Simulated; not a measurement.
Response to strain in InAs

Take InAs in the zinc blende structure (space group F-43m, No. 216; a = 6.110 Å) as the base. Axes: x, y, z lie along the cube axes.

Strains are applied to the cell and any free atomic positions relax; under biaxial strain the out-of-plane vector relaxes too.

The values are results of Kohn–Sham DFT with the r2SCAN functional, run with PAW and 500 eV plane waves, spin-orbit coupling left out, not measurements.

Notes on the quantities. pressure: mean of the normal stresses, compression positive; energy relative to the base: free energy F.

| change | volume per atom | pressure | band gap | energy relative to the base |
|---|---|---|---|---|
| base | 28.51 Å³ | 0.0 GPa | 0.08 eV | 0 meV/atom |
| biaxial strain +0.42 %, plane normal [111], relaxed out of plane | … | … | under 0.05 eV | … |
| biaxial strain +0.83 %, plane normal [111], relaxed out of plane | 28.84 Å³ | -0.6 GPa | under 0.05 eV | +1.5 meV/atom |
| biaxial strain +1.25 %, plane normal [111], relaxed out of plane | 29.01 Å³ | -1.0 GPa | under 0.05 eV | +3.3 meV/atom |
| biaxial strain +1.67 %, plane normal [111], relaxed out of plane | 29.18 Å³ | -1.3 GPa | under 0.05 eV | +5.8 meV/atom |
| biaxial strain +2.08 %, plane normal [111], relaxed out of plane | 29.35 Å³ | -1.56 GPa | not resolved | +8.9 meV/atom |
| biaxial strain +2.50 %, plane normal [111], relaxed out of plane | 29.52 Å³ | -1.84 GPa | not resolved | +13 meV/atom |

Complete the table.


- biaxial strain +0.42 %, plane normal [111], relaxed out of plane, volume per atom: 28.67 Å³
- biaxial strain +0.42 %, plane normal [111], relaxed out of plane, pressure: -0.3 GPa
- biaxial strain +0.42 %, plane normal [111], relaxed out of plane, energy relative to the base: +0.4 meV/atom

Whether these cells are dynamically stable was not tested. The final runs are not spin-polarised. Gaps under 0.05 eV, about the width of the smearing, are given only as such, and may be open or closed. Where the gap is marked as not resolved, the bands change too sharply near Γ for the k-points sampled to tell whether a gap is left. The small gap of InAs can change with the level of theory.
